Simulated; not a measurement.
## One hop of the S vacancy in monolayer GaS, neutral cell

Defect: S vacancy in monolayer GaS, neutral cell. All values below come from PBE, PAW (plane waves to 420 eV).

36-site cell at the relaxed PBE lattice, the Γ point alone, smearing 0.01 eV, spin-restricted, no finite-size correction. No zero-point or tunnelling terms. The charge state is imposed; whether it is stable for some Fermi level was not computed. Forms of the defect that were not tried may lie lower.

Barriers: single points on a 2×2×1 k-point mesh through Γ at the bands' geometries (they differ from the bands' own by up to 0.27 eV, and are uncertain by about as much).

| Route | Start site over the lowest site run (eV) | Hop (Å) | Forward barrier (eV) | Backward barrier (eV) | Neighbours at the start | Neighbours at the saddle | Saddle order | Forward, on the band's own sampling (eV) |
|---|---|---|---|---|---|---|---|---|
| one S atom jumps into the vacancy from a nearby S site | 0.00 | 3.48 | 1.79 | 1.79 | Ga at 2.35, Ga at 2.38, Ga at 2.39 Å | Ga at 2.23, Ga at 2.50, Ga at 2.52 Å | not checked, on a symmetry element | 1.52 |

Paths come from CI-NEB runs.  A band can be held on a symmetry element, so unchecked saddle points there may be too high.

The CI-NEB run alone took around 0.3 core-hours (rough).
